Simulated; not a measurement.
## PtS2: axis ratio against pressure

PtS2 (1T layered, P-3m1, 16.037 Å³/atom and stress up to 0.01 GPa in the relaxed cell, c along z) under hydrostatic pressure, with the cell free. PBEsol-D3(BJ) in a plane-wave DFT program (PAW, default set), 420 eV, 15×15×11 Γ-centred mesh, Fermi-Dirac smearing 0.05 eV; ions are relaxed, or left where forces stay under 0.02 eV/Å, within the symmetry of each cell. Against the start cell, which lies near the measured one, the relaxed cell differs by -12.0 % in volume and -13.0 % in c; the values below rest on it.

Here P stands for pressure and y for c/a.

| pressure (GPa) | c/a |
|---|---|
| -2.0 | 1.261 |
| -1.0 | 1.244 |
| 0.0 | 1.232 |
| 0.3 | 1.229 |
| 0.7 | 1.225 |
| 1.5 | 1.218 |
| 3.0 | 1.207 |
| 7.5 | ? |

Question: Using a straight line, estimate the missing y at P = 7.5 from the other rows, showing the fit.

Answer: Means: P 0.35714, y 1.2309. About the means, the sum of products is -0.16894 and the sum of squares of P is 15.937; the slope is their ratio. Least squares gives y = 1.2346 - 0.01060·P. Residuals (row less fit): 0.0052, -0.0012, -0.0026, -0.0024, -0.0022, -0.0007, 0.0042; standard error 0.0036 (degrees of freedom: 5). At the withheld row, y = 1.2346 - 0.01060 × 7.5 = 1.1551. The calculation gives 1.185, 0.0299 above the prediction (39.3 % of the range of y over all rows, the withheld one included). The row lies outside the fitted rows, so this is an extrapolation. From the scatter of the fitted rows alone, a prediction at this place has a standard error of 0.0075, so the miss is 4.0 times that.

A polynomial of degree 2 through the 8 other runs of the series gives 1.195 there. This level leaves no gap over 0.05 eV at pressure -2.0, -1.0, 0.0, 0.3, 0.7, 1.5, 3.0, 7.5 GPa. Spin-orbit coupling is left out, which can shift these values for the heavy elements here. Other structures, which can take over under pressure, weren't tried. Rows are the converged runs of the series near zero and its far end, less any whose ions stayed unrelaxed beside relaxed ones; series whose fitted rows scatter by over a few per cent of the range, as at a crossing or softening among them, aren't shown in this form. Most that stay on the fit to the last digits aren't either.
